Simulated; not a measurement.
Start from GaN (space group Pnma, No. 62; a = 6.0645 Å, b = 3.2955 Å, c = 5.4089 Å).

Structures relaxed with Kohn–Sham DFT with the PBE functional, run with PAW and 420 eV plane waves, no spin-orbit coupling.

Base:

Simulated powder pattern, Co Kα, λ = 1.79026 Å (kinematic, ideal powder, no thermal factors, no anomalous dispersion; the 14 strongest lines at most, above 2 %, up to 2θ = 90°):

```json
[
 {"2θ (°)": "25.62", "I/Imax (%)": "100", "hkl": "(101)"},
 {"2θ (°)": "34.34", "I/Imax (%)": "39", "hkl": "(200)"},
 {"2θ (°)": "37.09", "I/Imax (%)": "79", "hkl": "(011)"},
 {"2θ (°)": "39.56", "I/Imax (%)": "23", "hkl": "(201)"},
 {"2θ (°)": "41.05", "I/Imax (%)": "84", "hkl": "(111)"},
 {"2θ (°)": "42.50", "I/Imax (%)": "51", "hkl": "(102)"},
 {"2θ (°)": "47.30", "I/Imax (%)": "43", "hkl": "(210)"},
 {"2θ (°)": "51.44", "I/Imax (%)": "16", "hkl": "(211)"},
 {"2θ (°)": "53.86", "I/Imax (%)": "33", "hkl": "(112)"},
 {"2θ (°)": "56.42", "I/Imax (%)": "45", "hkl": "(301)"},
 {"2θ (°)": "65.81", "I/Imax (%)": "21", "hkl": "(020)"},
 {"2θ (°)": "68.93", "I/Imax (%)": "33", "hkl": "(013)"},
 {"2θ (°)": "76.04", "I/Imax (%)": "48", "hkl": "(312)"},
 {"2θ (°)": "81.54", "I/Imax (%)": "17", "hkl": "(122)"}
]
```

After one change:

Simulated powder pattern, Co Kα, λ = 1.79026 Å (kinematic, ideal powder, no thermal factors, no anomalous dispersion; the 18 strongest lines at most, above 2 %, up to 2θ = 90°):

```tsv
2θ (°)	I/Imax (%)
25.67	100
34.51	40
37.13	80
38.64	12
39.71	23
41.12	85
42.52	52
47.47	43
51.59	17
53.91	33
56.68	45
65.91	21
68.93	34
70.64	13
71.98	10
76.28	48
79.43	12
81.65	18
```

Task: Which change produced these results?
A) P = 5 GPa
B) P = 0.7 GPa
C) P = 7.5 GPa
D) P = −2 GPa

Result: B, P = 0.7 GPa. Its volume per atom is 13.43 Å³ against 13.51 Å³, and its space group is Pnma (No. 62).

Relaxations keep the symmetry of their start, so a distortion to a lower symmetry or another phase is not found. The base is a generated model structure; GaN need not exist in this form. This is not the ambient-pressure structure of GaN.
